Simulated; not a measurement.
Base system: TiAl (space group P4/mmm, No. 123; a = 2.8127 Å, c = 4.0619 Å; relaxed with 0.1 eV smearing). Axes: x, y, z lie along a, b, c of the conventional cell.

Computed with an electronic-structure code, r2SCAN, PAW, cutoff 500 eV, scalar-relativistic without spin-orbit coupling, earlier PAW set.

For the base:

The pressure comes out as 0.0 GPa and the shortest interatomic distance is 2.813 Å.

Perturbation: the cell is stretched by 0.94 % along x with no lateral relaxation, atoms relaxed at fixed cell.

Q: Estimate the effect on the energy relative to the base.

A: The energy rises by 0.9 meV/atom.

Q: What does the calculation give for the pressure after the change?

A: The pressure (mean of the normal stresses, compression positive) goes from zero to -1.1 GPa.

The stretched cell carries an imposed strain; the base is relaxed. Stability against distortions was not tested. The final runs are not spin-polarised.
